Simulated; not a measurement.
Given:

End structure of the (000-1) surface of wurtzite AlN, N-terminated, 2x2 with 3 H on 4 top atoms (bottom of the slab: 3 H on 4 bottom sites):

```yaml
crystal:
  lattice:
    - [6.26051, 0.00000, 0.00000]
    - [-3.13025, 5.42176, 0.00000]
    - [0.00000, 0.00000, 29.50000]
  atoms:
    - { symbol: Al, position: [0.33075, 0.16925, 0.32502] }
    - { symbol: Al, position: [0.83848, 0.16925, 0.32502] }
    - { symbol: Al, position: [0.33075, 0.66152, 0.32502] }
    - { symbol: Al, position: [0.83332, 0.66668, 0.33822] }
    - { symbol: N, position: [0.16665, 0.33335, 0.34965] }
    - { symbol: N, position: [0.66637, 0.33274, 0.34869] }
    - { symbol: N, position: [0.16726, 0.83363, 0.34869] }
    - { symbol: N, position: [0.66635, 0.83365, 0.34868] }
    - { symbol: Al, position: [0.16667, 0.33333, 0.41335] }
    - { symbol: Al, position: [0.66667, 0.33333, 0.41335] }
    - { symbol: Al, position: [0.16667, 0.83333, 0.41335] }
    - { symbol: Al, position: [0.66667, 0.83333, 0.41335] }
    - { symbol: N, position: [0.33333, 0.16667, 0.43350] }
    - { symbol: N, position: [0.83333, 0.16667, 0.43350] }
    - { symbol: N, position: [0.33333, 0.66667, 0.43350] }
    - { symbol: N, position: [0.83333, 0.66667, 0.43350] }
    - { symbol: Al, position: [0.33333, 0.16667, 0.49767] }
    - { symbol: Al, position: [0.83294, 0.16593, 0.49786] }
    - { symbol: Al, position: [0.33407, 0.66706, 0.49786] }
    - { symbol: Al, position: [0.83294, 0.66706, 0.49826] }
    - { symbol: N, position: [0.16680, 0.33320, 0.51882] }
    - { symbol: N, position: [0.66644, 0.33334, 0.51884] }
    - { symbol: N, position: [0.16666, 0.83356, 0.51884] }
    - { symbol: N, position: [0.66671, 0.83329, 0.51952] }
    - { symbol: Al, position: [0.16567, 0.33433, 0.58292] }
    - { symbol: Al, position: [0.66861, 0.33429, 0.58298] }
    - { symbol: Al, position: [0.16571, 0.83139, 0.58298] }
    - { symbol: Al, position: [0.66664, 0.83336, 0.58440] }
    - { symbol: N, position: [0.33333, 0.16667, 0.60449] }
    - { symbol: N, position: [0.83479, 0.16960, 0.60446] }
    - { symbol: N, position: [0.33040, 0.66521, 0.60446] }
    - { symbol: N, position: [0.83479, 0.66521, 0.60446] }
    - { symbol: Al, position: [0.33332, 0.16668, 0.66797] }
    - { symbol: Al, position: [0.82686, 0.15374, 0.66910] }
    - { symbol: Al, position: [0.34626, 0.67314, 0.66910] }
    - { symbol: Al, position: [0.82685, 0.67315, 0.66911] }
    - { symbol: N, position: [0.16656, 0.33344, 0.68861] }
    - { symbol: N, position: [0.66684, 0.33344, 0.68861] }
    - { symbol: N, position: [0.16656, 0.83316, 0.68861] }
    - { symbol: N, position: [0.66665, 0.83335, 0.68798] }
    - { symbol: H, position: [0.33226, 0.16774, 0.27120] }
    - { symbol: H, position: [0.83547, 0.16779, 0.27119] }
    - { symbol: H, position: [0.33221, 0.66453, 0.27119] }
    - { symbol: H, position: [0.16796, 0.33204, 0.72346] }
    - { symbol: H, position: [0.66403, 0.33199, 0.72346] }
    - { symbol: H, position: [0.16801, 0.83597, 0.72346] }
```

Model: 46-atom slab, 13.3 Å thick at the start with caps and adatoms (thin: gaps and levels are the slab's own), 4x4x1 mesh, Fermi-Dirac 0.025 eV, dipole correction, single point; on the structure that PBE left under its start's symmetry; no spin, no spin-orbit, no U.

Q: What is the computed gap of the slab on its k-mesh (unnamed code with r2SCAN, at the PBE geometry)?

A: 2.50 eV

Q: Estimate the highest filled level below the top vacuum level that r2SCAN, at the PBE geometry returns for this input.

A: 3.25 eV
